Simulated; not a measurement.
**NiGe (0 0 1) on Si0.875Ge0.125, ordered (0 0 1), Al on 2 of 4 substrate sites at each interface (film strained to the substrate, started from cuts of the bulks and a machine-learned relaxation; slabs Ge4Si36Al4 and Ni18Ge24, which can lie off the formulas)**…

A periodic stack without vacuum, NiGe (0 0 1) on Si0.875Ge0.125, ordered (0 0 1), Al on 2 of 4 substrate sites at each interface (film strained to the substrate, started from cuts of the bulks and a machine-learned relaxation; slabs Ge4Si36Al4 and Ni18Ge24, which can lie off the formulas): substrate slab Ge4Si36Al4, film Ni18Ge24, surface cells [[0, -1], [2, -1]] and [[1, 0], [1, 3]], film strained by +2.0 and +5.2 %, outermost planes Si/Si and Ge/Ge as cut, which need not be the usual terminations and can put a slab off its formula.

The start was prepared with a machine-learned potential, and the result is one local minimum, with the in-plane cell held and forces under 0.04 eV/Å; the film can end far from its bulk form.

Computed with PBE (plane waves to 420 eV, PAW). No spin–orbit coupling; the runs are not spin-polarised; PBE gaps are too small against experiment. Its k-point mesh 5×3×1, Fermi–Dirac width 0.05 eV.

```
Item                                                                                        Value
--------------------------------------------------------------------------------  ---------------
interface area                                                                            60.5 Å²
period                                                                                    25.37 Å
heights between the nearest atoms of the two slabs at the two interfaces          0.83 and 0.83 Å
Al–Ge contacts across the interfaces within 1.22 times the sum of covalent radii   8, mean 2.60 Å
Ge–Si contacts across the interfaces within 1.22 times the sum of covalent radii   8, mean 2.61 Å
Al–Ni contacts across the interfaces within 1.22 times the sum of covalent radii   2, mean 2.69 Å
Ni–Si contacts across the interfaces within 1.22 times the sum of covalent radii   2, mean 2.40 Å
```

```xyz
86
Lattice="5.5004 0.0003 0.0022 5.5000 10.9982 -0.2489 -0.0106 3.0589 25.3114" Properties=species:S:1:pos:R:3 pbc="T T T"
Ge     5.4038    10.7561     4.3037
Ge     5.4451     5.2849     4.4739
Si     2.7067     2.4988     4.4161
Si     8.1779     8.0034     4.3216
Al     3.4727     1.5594     0.4537
Al     3.8053     6.7049     0.1619
Si     7.2414     3.5092     0.4551
Si     6.8665     9.2050     0.1036
Si     8.1436    10.6216     1.5140
Si     2.7007     5.2074     1.7412
Si     5.4762     2.4577     1.6961
Si     5.4502     7.9540     1.5242
Si     1.2954     1.0783     3.0974
Si     6.7884     6.6134     2.9917
Si     4.1223     3.8704     3.0659
Si     9.5594     9.3222     2.8998
Ge     5.4262    10.8936     9.8228
Ge     5.4538     5.4016     9.9807
Si     2.6923     2.6141     9.8926
Si     8.1535     8.1408     9.8114
Si     4.0196     1.1986     5.8968
Si     4.0166     6.6987     5.7849
Si     6.8689     3.8896     5.8214
Si     6.8260     9.3908     5.6956
Si     8.1744    10.8166     7.0315
Si     2.6938     5.3166     7.1779
Si     5.4449     2.5827     7.2004
Si     5.4237     8.0790     7.0968
Si     1.2968     1.2296     8.5912
Si     6.7985     6.7316     8.4827
Si     4.0876     3.9802     8.5591
Si     9.5466     9.4763     8.4349
Si     9.4868    12.3269    11.1381
Si     3.9906     6.8648    11.2798
Si     1.4088     3.9774    11.3138
Si     6.8510     9.5258    11.2306
Si     8.1952    10.9371    12.6066
Si     2.7205     5.4319    12.6797
Si     5.4420     2.6849    12.6402
Si     5.3922     8.2704    12.6112
Al     6.5266    12.1646    13.9659
Al     6.2216     6.3431    13.9199
Si     4.5040     4.4055    13.9173
Si     4.1540     9.7246    14.0210
Ni     3.7917     5.6994    17.3503
Ni     3.7813     9.2503    16.3452
Ni     9.3258    12.8731    17.0234
Ni     6.4490     5.5786    17.9560
Ni     6.4564     9.3096    17.0857
Ni     6.5881    12.9626    16.5314
Ge     4.6117     4.9995    19.4218
Ge     4.6779     9.3474    18.6891
Ge    11.0100    12.7239    18.7687
Ge     2.4724     7.6050    17.6201
Ge     7.9269    11.0853    17.6638
Ge     2.4636     3.6137    18.1742
Ge     5.3374     7.2085    16.2859
Ge     5.1958    11.1079    15.8961
Ge     5.1444     3.9021    16.3652
Ge     2.1938     5.1936    15.7193
Ge     7.3186     8.9844    14.8653
Ge     2.8491     2.6723    15.2185
Ni     3.6943     5.3791    21.7298
Ni     3.8385     8.9997    22.9011
Ni     9.2030    12.6519    22.3519
Ni     3.7748     7.2400    19.6236
Ni     9.2683    11.3129    19.7829
Ni     3.7582     2.9358    20.1763
Ni     6.5090     8.0275    19.5099
Ni     6.5172    10.6474    19.6549
Ni     1.0261     3.7239    20.0590
Ni     6.5402     5.2634    22.3365
Ni     6.5807     9.0905    22.4125
Ni     6.5213    12.7011    23.0852
Ge     4.9337     5.7620    23.9602
Ge     5.6047     8.2801    24.4595
Ge    10.0425    12.9946    24.5692
Ge     2.3980     7.0619    23.3160
Ge     7.9504    10.8583    23.5739
Ge     2.5798     3.7506    23.3992
Ge     5.2128     7.3504    21.5095
Ge     5.1751    10.8745    21.7728
Ge     5.2240     3.3549    22.0629
Ge     1.8592     5.9644    20.2624
Ge     8.2610     9.2389    20.6709
Ge     7.4274    12.6133    20.7454
```
